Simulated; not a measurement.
Base system: CdSe in the wurtzite structure (space group P6_3mc, No. 186; a = 4.383 Å, c = 7.154 Å). Axes: x lies along a and z along c of the hexagonal cell.

(Cell as relaxed with PBE.)

Levels (PAW): PBE (420 eV, no spin-orbit coupling); PBEsol (420 eV, without spin-orbit coupling).

Each level relaxes its own structure.

| base | PBE | PBEsol |
|---|---|---|
| volume per atom | 29.75 Å³ | 28.13 Å³ |
| lattice parameter a | 4.383 Å | 4.302 Å |
| band gap | 0.54 eV | 0.54 eV |

The change: a free-standing slab of 3 layers (12 atoms, 4 a layer) is cut normal to the y axis, with 15 Å of vacuum and the in-plane cell held at bulk.

```csv
quantity,PBE,PBEsol
"valence-band top at Γ (three highest levels, from the VBM)","0.00, -0.16, -0.21 eV",(withheld)
excess energy per area of both faces (slab less bulk energy over the cell's area: twice a surface energy),0.48 J/m²,(withheld)
band gap,1.14 eV,(withheld)
```

Q: What does PBEsol give?

A: 
- valence-band top at Γ (three highest levels, from the VBM), PBEsol: 0.00, -0.18, -0.25 eV
- excess energy per area of both faces (slab less bulk energy over the cell's area: twice a surface energy), PBEsol: 0.61 J/m²
- band gap, PBEsol: 1.14 eV

PBE's excess energy per area of both faces lies 0.125 J/m² below PBEsol's; the two agree on the band gap. Neither level is exact; PBEsol is the comparison here, not a measurement.

The excess energy carries the mismatch between the slab's and the bulk's meshes. Stability against distortions was not tested.
